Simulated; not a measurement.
A stack in vacuum: In-slab (2×2) on ZrS2 (√3×√3), started at parallel, shifted by (2/3,1/3) (ZrS2 octahedral (1T); layers strained to one cell); the local minimum reached from a spacing of 2.9 Å, and another start can end elsewhere.

Level of theory: PBE+D3(BJ) (plane waves to 420 eV, PAW). No spin–orbit coupling. Its k-point mesh 6×6×1, Fermi–Dirac width 0.05 eV. A dipole correction is on.

### Question
Predict its spacing, binding and band alignment.

### Answer
The gap between facing atomic planes is 2.79 Å. The step of the vacuum level across the stack (top less bottom) is -1.46 eV. The in-plane strain of In-slab against the same thin slab relaxed alone is -4.5 % and the interaction energy of the frozen layers is -44.7 meV/Å². The interaction energy without the D3 term at this geometry is -12.1 meV/Å² and the work functions of the lower and upper faces is 5.25 and 3.79 eV. The electron and hole barriers of ZrS2, by shifting the isolated sheet's edges rigidly with the potential inside it is -0.10 and 1.14 eV. The work function of the free In-slab face comes out as 3.83 eV and the electron barrier by the Schottky–Mott rule, from the layers frozen as in the stack is -1.63 eV.
